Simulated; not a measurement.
## Mg on the Ga site + 1 H (wurtzite GaN host)

Computed with PBE, PAW (plane waves to 420 eV). Cell: 192 sites, 4×2×3 repeats of a cell of 8 atoms; final energies on a 2×2×2 shifted mesh. Sites at the start: the Ga site; H antibonding at the neighbour. Charged cells carry a point-charge image correction with potential alignment at far atoms. Dielectric constants: PBE linear response of the host. Host gap at this level: 1.71 eV. Finite-size and sampling errors can reach tenths of an eV here. Levels are measured in PBE's own, too narrow, gap. Spin–orbit coupling is left out. Each state is the lowest found from its start.

The name describes the start; the neighbours show where the atoms ended.

Charges with a result: +1, 0. Others weren't obtained, and one of them could lie lower, also by skipping a charge.

```csv
charge,moment (μB),largest move off a lattice site (Å),neighbours of the last H atom of the defect at the end (Å),image correction with alignment (eV)
+1*,quenched,0.28,"N 1.03, Ga 2.10, Ga 2.10, Ga 2.14, N 2.28, N 2.28",–
0,not spin-polarised,0.28,"N 1.03, Ga 2.10, Ga 2.10, Ga 2.14, N 2.28, N 2.28",0
```

* At this level the carrier isn't localised at the defect: at charge +1 holes occupy the valence band. Such a state is shallow or no state of the defect, and this cell gives it no level.

Starting moments that weren't kept: charge +1 began with 1 μB and ended with 0.0.

Flagged in the runs: a host whose relaxation on this sampling wasn't shown to rest.
